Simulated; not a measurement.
**Predicting one run from its neighbours: the energy of slabs against their depth, a (110) slab of CdSe (cut from a parent of space group no. 216; 12 atoms in the cell)**

```xyz
12
Lattice="6.0803 0.0000 0.0000 0.0000 4.2994 0.0000 0.0000 0.0000 24.7485" Properties=species:S:1:pos:R:3 pbc="T T T"
Cd     0.0000     1.0748     9.1497
Cd     3.0401     3.2245     7.0000
Cd     0.0000     1.0748    13.4491
Cd     3.0401     3.2245    11.2994
Cd     0.0000     1.0748    17.7485
Cd     3.0401     3.2245    15.5988
Se     1.5201     1.0748     7.0000
Se     4.5602     3.2245     9.1497
Se     1.5201     1.0748    11.2994
Se     4.5602     3.2245    13.4491
Se     1.5201     1.0748    15.5988
Se     4.5602     3.2245    17.7485
```
(The smallest cell of the table.)

Method of the run: LDA (PW92), PAW files made with PBE (plane waves).

Base settings: basis.ecutwfc = 420 eV; kpoints.mp_grid.grid = 2 3 1; hamiltonian.xc = lda; hamiltonian.pseudopotentials = {kind: paw} (the program's default PAW files); scf.occupations.method = fermi_dirac; scf.occupations.width = 0.01 eV.

The starting cell has typed, rounded lattice constants, without a prior relaxation at this level. The slab is cut from that crystal, and its faces are unrelaxed. Its lattice was rescaled by up to half a per cent. Spin polarisation is off, though cut faces can carry moments; a gap of a slab can lie between surface states. Forces in the cell shown exceed 1 eV/Å.

Deep slabs follow E = 2Aγ + N·e, so a straight line through E against N gives the surface energy without a separate bulk run; a round N·e is taken off to keep the numbers short. The area A is 26.141 Å².

```
atoms N  E − N·(-6751.041 eV) (eV)
-------  -------------------------
12                          1.3439
16                               ?
20                          0.6738
24                          0.3357
28                         -0.0026
```

### Question
Fit the line to the 4 rows given and predict the withheld one.

### Answer
Means: x̄ = 21.000, ȳ = 0.58770. Σ(x − x̄)(y − ȳ) = -11.78 and Σ(x − x̄)² = 140.0, so b = -0.08414 and a = ȳ − b·x̄ = 2.3546; γ = a/2A = 0.722 J/m² (unrelaxed) and e = -6751.1251 eV per atom. The largest residual of the fitted rows is 0.0020. At x = 16 the line gives 1.0084 eV. The run gave 1.0111 eV, a miss of 0.0027 eV. The table is a window of a longer ladder. The rows were chosen because the form fits them, the withheld one included, so this shows the method and is no test of the form.

Left out of this page: 1 run of the series outside the window shown, repeating another row's setting, or not comparable.

Keys are those of the program.
